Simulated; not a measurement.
A set of cells, compared by their Bader charge of Au.

Cell A: a sheet of composition CsAu built on Au (fcc, Fm-3m) (110), with 1 atoms on that crystal's sites, 2 atoms, rectangular cell of 4.16 × 5.88 Å (24.5 Å²), symmetry Pmmm within 0.02 Å, 0.0 Å thick under 16 Å of vacuum, in-plane vectors held at the crystal's; planes from bottom to top: CsAu, all atoms in one plane; foreign atoms: Cs bound to 4 Au at 3.60 Å; spin state with PBE: run without spin, k-point mesh 11×8×1.
```
AuCs
1.0
    4.15816     0.00000     0.00000
    0.00000     5.88052     0.00000
    0.00000     0.00000    16.00000
Cs Au
1 1
Direct
  0.00000   0.00000   0.50000
  0.50000   0.50000   0.50000
```

Cell B: a slab of composition Cs3Au3 built on Au (fcc, Fm-3m) (110), with 3 atoms on that crystal's sites, 6 atoms, rectangular cell of 4.16 × 5.88 Å (24.5 Å²), symmetry Pmmm within 0.02 Å, 6.3 Å thick under 16 Å of vacuum, in-plane vectors held at the crystal's; planes from bottom to top: CsAu × 3; foreign atoms: two times Cs bound to 6 Au at 3.60–3.79 Å; Cs bound to 8 Au at 3.60–3.74 Å; spin state with PBE: run without spin, k-point mesh 11×8×1.
```yaml
crystal:
  lattice:
    - [4.15816, 0.00000, 0.00000]
    - [0.00000, 5.88052, 0.00000]
    - [0.00000, 0.00000, 21.88052]
  atoms:
    - { symbol: Cs, position: [0.00000, 0.00000, 0.35515] }
    - { symbol: Au, position: [0.50000, 0.50000, 0.35766] }
    - { symbol: Cs, position: [0.00000, 0.50000, 0.50000] }
    - { symbol: Au, position: [0.50000, 0.00000, 0.50000] }
    - { symbol: Cs, position: [0.00000, 0.00000, 0.64485] }
    - { symbol: Au, position: [0.50000, 0.50000, 0.64234] }
```

Cell C: a stack of composition Cs6Au6 on the in-plane vectors of Au (fcc, Fm-3m) (110), but not a cut of that crystal, 12 atoms, rectangular cell of 4.16 × 5.88 Å (24.5 Å²), symmetry Pmma within 0.02 Å, 16.0 Å thick under 15 Å of vacuum, so it may be strained; planes from bottom to top: CsAu × 6; foreign atoms: two times Cs bound to 6 Au at 3.60–3.74 Å; two times Cs bound to 8 Au at 3.60–3.83 Å; two times Cs bound to 8 Au at 3.60–3.86 Å; a model cell; spin state with PBE: run without spin, k-point mesh 11×8×1.
```yaml
crystal:
  lattice:
    - [4.15816, 0.00000, 0.00000]
    - [0.00000, 5.88052, 0.00000]
    - [0.00000, 0.00000, 30.70131]
  atoms:
    - { symbol: Cs, position: [0.00000, 0.00000, 0.23971] }
    - { symbol: Au, position: [0.50000, 0.50000, 0.24490] }
    - { symbol: Cs, position: [0.00000, 0.50000, 0.34545] }
    - { symbol: Au, position: [0.50000, 0.00000, 0.34100] }
    - { symbol: Cs, position: [0.00000, 0.00000, 0.44687] }
    - { symbol: Au, position: [0.50000, 0.50000, 0.45030] }
    - { symbol: Cs, position: [0.00000, 0.50000, 0.55313] }
    - { symbol: Au, position: [0.50000, 0.00000, 0.54970] }
    - { symbol: Cs, position: [0.00000, 0.00000, 0.65455] }
    - { symbol: Au, position: [0.50000, 0.50000, 0.65900] }
    - { symbol: Cs, position: [0.00000, 0.50000, 0.76029] }
    - { symbol: Au, position: [0.50000, 0.00000, 0.75510] }
```

Computed with an electronic-structure code (plane waves, PAW), its PAW set soft_1, cutoff 420 eV, 500 eV for r2SCAN. The structures are at rest with PBE, within the held lattices; other levels are single points on them. Neutral cells; Fermi-Dirac smearing of at most 0.10 eV in the solids, energies taken to zero width. The lattices are those relaxed with PBE or held as stated, so at other levels the solids can be strained, which adds to the spread. The structures are the rest points that the relaxations reached, not proven lowest. Spin-orbit coupling is left out. Values are for these cell sizes. A dispersion term ran beside these levels; it doesn't touch the electrons. Electrons of density maxima off the nuclei are shared among the atoms. Mean over the atoms, with the range where they differ; positive means electrons lost.

**Question.** Predict the Bader charge of Au (e) of each cell with PBE.

**Answer.** 
```json
[
 {"cell": "A", "PBE": "-0.79"},
 {"cell": "B", "PBE": "-0.76"},
 {"cell": "C", "PBE": "-0.75"}
]
```

With PBE the value is lowest for A and highest for C.

**Question.** Does the picture change with the functional?

**Answer.** 
```json
[
 {"cell": "A", "r2SCAN": "-0.82"},
 {"cell": "B", "r2SCAN": "-0.78"},
 {"cell": "C", "r2SCAN": "-0.77"}
]
```

With r2SCAN the value is lowest for A and highest for C.

The program is an electronic-structure code.
